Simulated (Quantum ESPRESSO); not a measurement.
## Quantum ESPRESSO run on Mo2N (I4_1/amd, 6 atoms in the cell): self-consistent single point

Computed with LDA (PZ), GBRV 1.5 ultrasoft (LDA) pseudopotentials (plane waves; Quantum ESPRESSO).

The input file:

```fortran
&CONTROL
    calculation = 'scf',
    outdir = './out',
    pseudo_dir = './',
    verbosity = 'high',
    tprnfor = .true.,
    tstress = .true.,
/
&SYSTEM
    ibrav = 0,
    nat = 6,
    ntyp = 2,
    ecutwfc = 40,
    ecutrho = 320,
    occupations = 'smearing',
    smearing = 'gauss',
    degauss = 0.0073499,
/
&ELECTRONS
    conv_thr = 1.0e-11,
    mixing_beta = 0.5,
/
ATOMIC_SPECIES
Mo    95.9500  mo_lda_v1.uspp.F.UPF
N     14.0070  n_lda_v1.2.uspp.F.UPF
CELL_PARAMETERS {angstrom}
  -2.134168000     2.134168000     3.987015000
   2.134168000    -2.134168000     3.987015000
   2.134168000     2.134168000    -3.987015000
ATOMIC_POSITIONS {angstrom}
Mo    0.000000000    2.134168000    3.883033649
Mo    0.000000000    0.000000000    1.889526149
Mo    0.000000000    0.000000000    6.084503851
Mo    0.000000000    2.134168000    0.103981351
N     2.134168000    0.000000000    1.993507500
N     0.000000000    0.000000000    3.987015000
K_POINTS {automatic}
5 5 5  0 0 0
```

The program printed (abridged):

```
     Message from routine setup:
     using ibrav=0 with symmetry is DISCOURAGED, use correct ibrav instead
     G-vector sticks info
     --------------------
     sticks:   dense  smooth     PW     G-vecs:    dense   smooth      PW
     Sum        2179    1081    333                47263    16715    2809

     bravais-lattice index     =            0
     lattice parameter (alat)  =       9.4497  a.u.
     unit-cell volume          =     490.1869 (a.u.)^3
     number of atoms/cell      =            6
     number of atomic types    =            2
     number of electrons       =        66.00
     number of Kohn-Sham states=           40
     kinetic-energy cutoff     =      40.0000  Ry
     charge density cutoff     =     320.0000  Ry
     scf convergence threshold =      1.0E-11
     mixing beta               =       0.5000
     number of iterations used =            8  plain     mixing
     Exchange-correlation= SLA  PZ   NOGX NOGC
                           (   1   1   0   0   0   0   0)

     crystal axes: (cart. coord. in units of alat)
               a(1) = (  -0.426786   0.426786   0.797313 )
               a(2) = (   0.426786  -0.426786   0.797313 )
               a(3) = (   0.426786   0.426786  -0.797313 )

     reciprocal axes: (cart. coord. in units 2 pi/alat)
               b(1) = (  0.000000  1.171549  0.627106 )
               b(2) = (  1.171549  0.000000  0.627106 )
               b(3) = (  1.171549  1.171549  0.000000 )

     ./mo_lda_v1.uspp.F.UPF
     Pseudo is Ultrasoft + core correction, Zval = 14.0
     Using radial grid of  889 points,  6 beta functions with:
     Q(r) pseudized with  6 coefficients,  rinner =    1.000   1.000   1.000
                                                       1.000   1.000

     ./n_lda_v1.2.uspp.F.UPF
     Pseudo is Ultrasoft + core correction, Zval =  5.0
     Using radial grid of  729 points,  4 beta functions with:
   [... lines left out ...]
         6        N      tau(   6) = (   0.0000000   0.0000000   0.7973132  )

   Crystallographic axes

     site n.     atom                  positions (cryst. coord.)
         1        Mo     tau(   1) = (  0.9869600  0.4869600  0.5000000  )
         2        Mo     tau(   2) = (  0.2369600  0.2369600  0.0000000  )
         3        Mo     tau(   3) = (  0.7630400  0.7630400  0.0000000  )
         4        Mo     tau(   4) = (  0.5130400  0.0130400  0.5000000  )
         5        N      tau(   5) = (  0.2500000  0.7500000  0.5000000  )
         6        N      tau(   6) = (  0.5000000  0.5000000  0.0000000  )

     number of k points=    18  Gaussian smearing, width (Ry)=  0.0073
                       cart. coord. in units 2pi/alat
        k(    1) = (   0.0000000   0.0000000   0.0000000), wk =   0.0160000
        k(    2) = (   0.2343097   0.2343097   0.0000000), wk =   0.0640000
        k(    3) = (   0.4686195   0.4686195   0.0000000), wk =   0.0640000
   [... 15 lines left out ...]

     Dense  grid:    47263 G-vectors     FFT dimensions: (  60,  60,  54)

     Smooth grid:    16715 G-vectors     FFT dimensions: (  40,  40,  40)

     Initial potential from superposition of free atoms

     starting charge      65.9966, renormalised to      66.0000
     Self-consistent Calculation

     iteration #  1     ecut=    40.00 Ry     beta= 0.50
     Davidson diagonalization with overlap

---- Real-time Memory Report at c_bands before calling an iterative solver
           196 MiB given to the printing process from OS
            63 MiB allocation reported by mallinfo(arena+hblkhd)
------------------
     ethr =  1.00E-02,  avg # of iterations =  2.0

     negative rho (up, down):  4.368E-05 0.000E+00

     total energy              =    -598.14584408 Ry
     estimated scf accuracy    <       0.84176299 Ry

     iteration #  2     ecut=    40.00 Ry     beta= 0.50
     Davidson diagonalization with overlap

---- Real-time Memory Report at c_bands before calling an iterative solver
           251 MiB given to the printing process from OS
           101 MiB allocation reported by mallinfo(arena+hblkhd)
------------------
     ethr =  1.28E-03,  avg # of iterations =  3.9

     negative rho (up, down):  1.746E-06 0.000E+00

     total energy              =    -598.35149828 Ry
   [... lines left out ...]
     estimated scf accuracy    <       0.00531187 Ry

   [... 10 blocks of this kind left out ...]

     iteration # 14     ecut=    40.00 Ry     beta= 0.50
     Davidson diagonalization with overlap

---- Real-time Memory Report at c_bands before calling an iterative solver
           257 MiB given to the printing process from OS
           105 MiB allocation reported by mallinfo(arena+hblkhd)
------------------
     ethr =  1.00E-13,  avg # of iterations =  2.0

     negative rho (up, down):  1.277E-05 0.000E+00

     total energy              =    -598.49010043 Ry
     estimated scf accuracy    <          5.6E-11 Ry

     iteration # 15     ecut=    40.00 Ry     beta= 0.50
     Davidson diagonalization with overlap

---- Real-time Memory Report at c_bands before calling an iterative solver
           257 MiB given to the printing process from OS
           105 MiB allocation reported by mallinfo(arena+hblkhd)
------------------
     ethr =  1.00E-13,  avg # of iterations =  2.0

     negative rho (up, down):  1.277E-05 0.000E+00
     End of self-consistent calculation

          k = 0.0000 0.0000 0.0000 (  2099 PWs)   bands (ev):

   -40.8954 -40.7148 -40.7012 -40.6649 -15.4614 -15.2147 -15.2147 -15.2045
   -15.2045 -14.9905 -14.9726 -14.8427 -14.8427 -14.5716 -14.3631 -14.3631
     3.5117   4.1333  13.8476  14.8344  14.8344  15.2113  15.3367  15.4726
    15.4726  15.5927  16.2562  18.5765  18.5765  19.3863  19.7888  19.7888
    20.2141  20.2141  20.2957  21.0414  22.4098  22.9743  23.1991  23.3692

     occupation numbers
     1.0000   1.0000   1.0000   1.0000   1.0000   1.0000   1.0000   1.0000
     1.0000   1.0000   1.0000   1.0000   1.0000   1.0000   1.0000   1.0000
     1.0000   1.0000   1.0000   1.0000   1.0000   1.0000   1.0000   1.0000
     1.0000   1.0000   1.0000   1.0000   1.0000   1.0000   1.0000   1.0000
     1.0000   1.0000   1.0000   0.0000   0.0000   0.0000   0.0000   0.0000

          k = 0.2343 0.2343 0.0000 (  2107 PWs)   bands (ev):

   -40.8614 -40.7258 -40.7148 -40.6744 -15.4181 -15.3923 -15.3790 -15.0997
   -15.0820 -15.0616 -14.8939 -14.7586 -14.7035 -14.6368 -14.4847 -14.3746
     4.0072   4.5228  13.4613  13.4810  13.9679  14.3804  14.6573  15.1426
    16.0542  16.4875  17.0994  18.2783  18.7395  18.8166  18.9944  19.4344
    20.3581  20.8177  21.2813  21.7743  21.8237  22.3288  22.9676  23.0730

     occupation numbers
     1.0000   1.0000   1.0000   1.0000   1.0000   1.0000   1.0000   1.0000
     1.0000   1.0000   1.0000   1.0000   1.0000   1.0000   1.0000   1.0000
     1.0000   1.0000   1.0000   1.0000   1.0000   1.0000   1.0000   1.0000
     1.0000   1.0000   1.0000   1.0000   1.0000   1.0000   1.0000   1.0000
     1.0000   0.1471   0.0000   0.0000   0.0000   0.0000   0.0000   0.0000

   [... 16 blocks of this kind left out ...]

     the Fermi energy is    20.7435 ev

!    total energy              =    -598.49010043 Ry
     estimated scf accuracy    <          9.0E-12 Ry
     smearing contrib. (-TS)   =      -0.00219619 Ry
     internal energy E=F+TS    =    -598.48790424 Ry

     The total energy is F=E-TS. E is the sum of the following terms:
     one-electron contribution =     -67.79879729 Ry
     hartree contribution      =      76.79916761 Ry
     xc contribution           =     -87.66542990 Ry
     ewald contribution        =    -519.82284466 Ry

     convergence has been achieved in  15 iterations

     negative rho (up, down):  1.277E-05 0.000E+00

     Forces acting on atoms (cartesian axes, Ry/au):

     atom    1 type  1   force =    -0.00000000    0.00000000    0.01477226
     atom    2 type  1   force =     0.00000000    0.00000000    0.01477226
     atom    3 type  1   force =     0.00000000    0.00000000   -0.01477226
     atom    4 type  1   force =     0.00000000    0.00000000   -0.01477226
     atom    5 type  2   force =    -0.00000000    0.00000000   -0.00000000
     atom    6 type  2   force =     0.00000000    0.00000000    0.00000000

     Total force =     0.029545     Total SCF correction =     0.000006

     negative rho (up, down):  1.277E-05 0.000E+00
          total   stress  (Ry/bohr**3)                   (kbar)     P=     -152.77
  -0.00102451   0.00000000   0.00000000         -150.71        0.00        0.00
   0.00000000  -0.00102451   0.00000000            0.00     -150.71        0.00
   0.00000000   0.00000000  -0.00106661            0.00        0.00     -156.90

   JOB DONE.
```

The run converged in 15 iterations.

The starting cell comes from a database of computed structures (which also holds hypothetical and non-ambient phases and stackings), without a prior relaxation at this level. Its lattice was rescaled by up to half a per cent. Spin polarisation is off. With a pressure of about -15 GPa the cell is away from its equilibrium volume at this level.

Cost on one core of a shared machine: roughly 40 s.
